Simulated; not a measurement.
Take GeS in the GeS type structure (space group Pnma, No. 62; a = 10.6609 Å, b = 3.6812 Å, c = 4.3557 Å; layered, stacked along the Cartesian x axis) as the base.

Now apply this change: the layers are restacked (one layer a cell, next layer shifted by [1/2, 1/2], start Imm2; a/√3 is a third of the long diagonal of a hexagonal layer's cell, and shifts in brackets are in units of the in-plane vectors) and relaxed.

Levels (PAW): PBE-D3(BJ) (420 eV, no spin-orbit coupling); PBE+SOC (420 eV, noncollinear with spin-orbit coupling).

The geometry is relaxed with PBE-D3(BJ).

| Item | Value |
|---|---|
| PBE-D3(BJ) gap character | indirect, G₀–X (12 % along) → X |
| PBE-D3(BJ) band gap | 0.25 eV |
| PBE-D3(BJ) smallest direct gap | 1.35 eV |

Question: What does PBE+SOC give at this geometry for the gap character, band gap, electron mass and smallest direct gap?

Answer: The gap character (in this cell's own zone, which can be folded) remains indirect, G₀–X (12 % along) → X; the band gap stays 0.25 eV; the electron mass amounts to 1.4 mₑ along a, 0.13 mₑ along b, 0.63 mₑ along c (at X; axes of the restacked Imm2 cell, a = 3.72 Å, b = 11.88 Å, c = 4.22 Å, with the layers stacked along b); the smallest direct gap stays 1.35 eV.

Single points use the geometry relaxed with PBE-D3(BJ). The spin-orbit shifts are approximate. Masses are band curvatures over ±0.01 Å⁻¹ around the edge. Stability against distortions was not tested. The D3 term's C6 switches between coordination references near this geometry, which can add small steps to energies. The zero or small gap of GeS can change with the level of theory. Labels are those of the standard path for the cell's own space group.
